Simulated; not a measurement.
**Predicting a run: zincblende BP (F-43m), biaxial stress in the (001) plane (tension)**

Cell and atoms relaxed with PBEsol to each stress σ (compression positive); gaps by PBE with spin-orbit coupling, rigid bands (plane waves, PAW). Unloaded cell: a = 3.196 Å, b = 3.196 Å, c = 3.196 Å, α = 60.00°, β = 60.00°, γ = 60.00°.

```
σ (GPa)  strain along [100] (%)  gap (eV)
-------  ----------------------  --------
0                             0     1.209
-4.00                      1.07     1.011
-12.00                     3.48     0.562
-16.00                     4.87     0.316
```

Task: Fit E_g = 1.209 eV + aσ + bσ² and ε = cσ + dσ² to the loaded rows by least squares.

Result: a = 0.0478 eV/GPa, b = -5.06e-04 eV/GPa²; c = -0.252 %/GPa, d = 0.00328 %/GPa².

Task: One run was withheld, at σ = -8.00 GPa. Predict its gap and its strain along [100], then set them beside the run.

Result: E_g = 1.209 + (0.0478)(-8.00) + (-5.06e-04)(-8.00)² = 0.794 eV and ε = (-0.252)(-8.00) + (0.00328)(-8.00)² = 2.23 %. The run gave 0.794 eV and 2.22 %, misses of 0.000 eV and 0.01 percentage points.

Gaps are resolved to about 0.01 eV; third decimals are kept for the arithmetic. Every relaxation keeps the zincblende phase (space group I-4m2 under this load), so a transition, a distortion that breaks the symmetry or fracture can't show.
